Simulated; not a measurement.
# How far PBE-D3(BJ) and r2SCAN+rVV10 part for TaS2, biaxial strain −1.26 %, plane normal [001], relaxed out of plane

Take TaS2 in the CdI2 type structure (space group P-3m1, No. 164; a = 3.331 Å, c = 5.785 Å; layered, stacked along the Cartesian z axis; relaxed with 0.1 eV smearing) as the base. Axes: x lies along a and z along c of the hexagonal cell.

(Cell as relaxed with PBE-D3(BJ).)

Levels (PAW): PBE-D3(BJ) (420 eV, no spin-orbit coupling); r2SCAN+rVV10 (500 eV, scalar-relativistic without spin-orbit coupling).

Each level relaxes its own structure.

| base | PBE-D3(BJ) | r2SCAN+rVV10 |
|---|---|---|
| volume per atom | 18.53 Å³ | 19.48 Å³ |
| lattice parameter a | 3.331 Å | 3.369 Å |
| band gap | zero | zero |

One thing is altered: biaxial strain −1.26 %, plane normal [001], relaxed out of plane (Cartesian); in-plane vectors clamped, the third vector and the atoms free.

```csv
quantity,PBE-D3(BJ),r2SCAN+rVV10
mean in-plane stress (compression positive),+2.7 GPa,___
volume per atom,18.16 Å³,___
```

What does r2SCAN+rVV10 give?


- mean in-plane stress (compression positive), r2SCAN+rVV10: +2.8 GPa
- volume per atom, r2SCAN+rVV10: 19.12 Å³

PBE-D3(BJ)'s volume per atom lies 0.96 Å³ below r2SCAN+rVV10's (5.0 %). Neither level is exact; r2SCAN+rVV10 is the comparison here, not a measurement.

Stability against distortions was not tested. All final runs are without spin polarisation. An odd electron count without spin: TaS2.
